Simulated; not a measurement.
Starting geometry of a relaxation of a model of amorphous Ga24O37Sr, as a machine-learned potential (CHGNet) left it. It is a model cell: composition and starting density were chosen by hand, and all elements were melted together.

```yaml
crystal:
  lattice:
    - [9.20587, 0.00000, 0.00000]
    - [0.00000, 9.20587, 0.00000]
    - [0.00000, 0.00000, 9.20587]
  atoms:
    - { symbol: Ga, position: [0.01551, 0.07007, 0.46032] }
    - { symbol: Ga, position: [0.93493, 0.55107, 0.77874] }
    - { symbol: Ga, position: [0.47330, 0.29811, 0.50035] }
    - { symbol: Ga, position: [0.56803, 0.57556, 0.63678] }
    - { symbol: Ga, position: [0.24906, 0.22701, 0.19676] }
    - { symbol: Ga, position: [0.44011, 0.02068, 0.36568] }
    - { symbol: Ga, position: [0.37946, 0.44950, 0.94679] }
    - { symbol: Ga, position: [0.91078, 0.36942, 0.10242] }
    - { symbol: Ga, position: [0.17789, 0.82699, 0.36494] }
    - { symbol: Ga, position: [0.18215, 0.59239, 0.15558] }
    - { symbol: Ga, position: [0.57950, 0.74386, 0.32852] }
    - { symbol: Ga, position: [0.66664, 0.34126, 0.85151] }
    - { symbol: Ga, position: [0.90382, 0.75172, 0.17130] }
    - { symbol: Ga, position: [0.70703, 0.07985, 0.61574] }
    - { symbol: Ga, position: [0.04852, 0.92487, 0.73446] }
    - { symbol: Ga, position: [0.60977, 0.70114, 0.98720] }
    - { symbol: Ga, position: [0.15811, 0.28205, 0.69421] }
    - { symbol: Ga, position: [0.81674, 0.75703, 0.53704] }
    - { symbol: Ga, position: [0.25456, 0.71663, 0.79628] }
    - { symbol: Ga, position: [0.55969, 0.40288, 0.20893] }
    - { symbol: Ga, position: [0.06904, 0.01994, 0.08542] }
    - { symbol: Ga, position: [0.77367, 0.93947, 0.89271] }
    - { symbol: Ga, position: [0.21548, 0.51815, 0.52836] }
    - { symbol: Ga, position: [0.75536, 0.09641, 0.25875] }
    - { symbol: O, position: [0.43541, 0.21306, 0.29619] }
    - { symbol: O, position: [0.57860, 0.88757, 0.92806] }
    - { symbol: O, position: [0.90226, 0.97440, 0.19921] }
    - { symbol: O, position: [0.96946, 0.99966, 0.91060] }
    - { symbol: O, position: [0.30025, 0.42074, 0.14961] }
    - { symbol: O, position: [0.05973, 0.45196, 0.64941] }
    - { symbol: O, position: [0.10975, 0.80149, 0.16758] }
    - { symbol: O, position: [0.27275, 0.32297, 0.52494] }
    - { symbol: O, position: [0.69883, 0.13886, 0.81084] }
    - { symbol: O, position: [0.38015, 0.83135, 0.35538] }
    - { symbol: O, position: [0.28888, 0.63200, 0.97564] }
    - { symbol: O, position: [0.54216, 0.46278, 0.40285] }
    - { symbol: O, position: [0.56147, 0.61777, 0.16397] }
    - { symbol: O, position: [0.78922, 0.59124, 0.65151] }
    - { symbol: O, position: [0.79583, 0.71554, 0.33679] }
    - { symbol: O, position: [0.55597, 0.55961, 0.85522] }
    - { symbol: O, position: [0.34792, 0.60813, 0.65120] }
    - { symbol: O, position: [0.17794, 0.61813, 0.36540] }
    - { symbol: O, position: [0.53466, 0.32499, 0.01073] }
    - { symbol: O, position: [0.80996, 0.91245, 0.68167] }
    - { symbol: O, position: [0.04843, 0.71581, 0.79141] }
    - { symbol: O, position: [0.27637, 0.30798, 0.84764] }
    - { symbol: O, position: [0.05041, 0.12153, 0.65225] }
    - { symbol: O, position: [0.98470, 0.54893, 0.13799] }
    - { symbol: O, position: [0.26379, 0.06664, 0.07389] }
    - { symbol: O, position: [0.74679, 0.29342, 0.19973] }
    - { symbol: O, position: [0.04462, 0.23070, 0.15516] }
    - { symbol: O, position: [0.01930, 0.85951, 0.50644] }
    - { symbol: O, position: [0.81069, 0.74591, 0.98971] }
    - { symbol: O, position: [0.82121, 0.13073, 0.45377] }
    - { symbol: O, position: [0.57994, 0.36676, 0.66559] }
    - { symbol: O, position: [0.25276, 0.90973, 0.75467] }
    - { symbol: O, position: [0.18917, 0.05002, 0.36268] }
    - { symbol: O, position: [0.85400, 0.40558, 0.90392] }
    - { symbol: O, position: [0.60953, 0.95871, 0.26839] }
    - { symbol: O, position: [0.59905, 0.74972, 0.53322] }
    - { symbol: O, position: [0.51324, 0.09431, 0.55110] }
    - { symbol: Sr, position: [0.41795, 0.07714, 0.86568] }
```

All values below come from PBE, scalar-relativistic without spin-orbit coupling (plane waves to 420 eV, PAW). Sampling: the zone centre alone; Fermi-Dirac width 0.02 eV; no spin polarisation. The cell may change its shape at fixed volume.

Cut-offs for bonds: Ga-Ga 2.68 Å, Ga-O 2.40 Å, Ga-Sr 3.43 Å, O-O 1.58 Å, O-Sr 3.13 Å, Sr-Sr 4.18 Å. Two cations that share two anions don't count as bonded, nor two that share one unless they lie closer than Ga-Ga 2.61 Å, Ga-Sr 3.34 Å, Sr-Sr 4.07 Å.

**Question.** What does the relaxation do?

**Answer.** The energy falls by 5 meV/atom in 12 steps, and the largest force component goes from 0.33 to 0.018 eV/Å. The run converged. Stress components of up to 2.9 GPa stay. Mean coordination at one set of cut-offs (metal atoms count anions alone where O, N, F or Cl are present): Ga 4.67 to 4.67, O 3.22 to 3.22, Sr 7.00 to 7.00.

**Question.** Which 12 atoms move most, and how (Å, apart from the cell's own change and a common shift)?

**Answer.** 
```json
[
 {"atom": "O57", "dx": "-0.07", "dy": "0.12", "dz": "-0.07"},
 {"atom": "Ga20", "dx": "-0.13", "dy": "-0.08", "dz": "-0.01"},
 {"atom": "Ga6", "dx": "0.13", "dy": "-0.02", "dz": "0.04"},
 {"atom": "O50", "dx": "-0.08", "dy": "-0.06", "dz": "-0.09"},
 {"atom": "Ga5", "dx": "-0.02", "dy": "-0.09", "dz": "0.10"},
 {"atom": "Ga4", "dx": "0.03", "dy": "0.06", "dz": "0.11"},
 {"atom": "Ga11", "dx": "0.01", "dy": "-0.11", "dz": "0.05"},
 {"atom": "O59", "dx": "0.07", "dy": "-0.07", "dz": "0.03"},
 {"atom": "O34", "dx": "-0.02", "dy": "0.02", "dz": "0.09"},
 {"atom": "Ga7", "dx": "-0.07", "dy": "-0.06", "dz": "-0.01"},
 {"atom": "O46", "dx": "-0.02", "dy": "-0.09", "dz": "-0.01"},
 {"atom": "O35", "dx": "-0.05", "dy": "-0.07", "dz": "-0.02"}
]
```
